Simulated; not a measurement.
## A computed series for TiO2: response to strain

Base system: TiO2 in the rutile structure (space group P4_2/mnm, No. 136; a = 4.591 Å, c = 2.939 Å). Axes: x, y, z lie along a, b, c of the conventional cell.

Strains are applied to the cell and any free atomic positions relax.

Computed with PBEsol (PAW; 420 eV plane waves; spin-orbit coupling left out).

Notes on the quantities. pressure: mean of the normal stresses, compression positive.

```tsv
change	band gap	electron mass	pressure
base	1.87 eV	0.54 mₑ along c, 1.1 mₑ across (at Γ)	0.00 GPa
tensor shear ε_xz = +1.67 %	1.86 eV	0.53 mₑ along z, 1.1 mₑ across (at Γ)	[?]
tensor shear ε_xz = +1.33 %	1.86 eV	0.54 mₑ along z, 1.1 mₑ across (at Γ)	0.05 GPa
tensor shear ε_xz = +2.00 %	[?]	0.53 mₑ along z, 1.1 mₑ across (at Γ)	[?]
tensor shear ε_xz = +0.33 %	1.87 eV	0.54 mₑ along z, 1.1 mₑ across (at Γ)	0.00 GPa
tensor shear ε_xz = +0.67 %	1.87 eV	0.54 mₑ along z, 1.1 mₑ across (at Γ)	0.01 GPa
tensor shear ε_xz = +1.00 %	1.87 eV	0.54 mₑ along z, 1.1 mₑ across (at Γ)	0.03 GPa
```

Task: Some entries are withheld; estimate them.

Result: 
- tensor shear ε_xz = +1.67 %, pressure: 0.07 GPa
- tensor shear ε_xz = +2.00 %, band gap: 1.85 eV
- tensor shear ε_xz = +2.00 %, pressure: 0.08 GPa

Effective masses come from finite differences of ±0.01 Å⁻¹. No phonon test of stability was made. All final runs are without spin polarisation.
